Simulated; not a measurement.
Take AlRu in the CsCl type structure (space group Pm-3m, No. 221; a = 3.004 Å) as the base. Axes: x, y, z lie along the cube axes.

Computed with PBE, no SOC.

For the base:

```
Property                         Value
-----------------------------  -------
Shortest interatomic distance  2.601 Å
Band gap                          zero
```

It is then changed as follows: a free-standing slab of 2 layers (4 atoms, 2 a layer) is cut normal to [110], with 15 Å of vacuum and the in-plane cell held at bulk.

Question: Predict the new excess energy per area of both faces.

Answer: The excess energy per area of both faces (slab less bulk energy over the cell's area: twice a surface energy) comes out as 4.73 J/m² (uncertain by up to 0.05 J/m²).

Question: Predict the new shortest interatomic distance.

Answer: The shortest interatomic distance falls by 0.0217 Å (2.601 Å → 2.580 Å).

Question: What happens to the band gap?

Answer: The band gap is still zero.

Slab and bulk use different k-meshes, which limits the precision of the excess energy. Whether these cells are dynamically stable was not tested. All final runs are without spin polarisation.
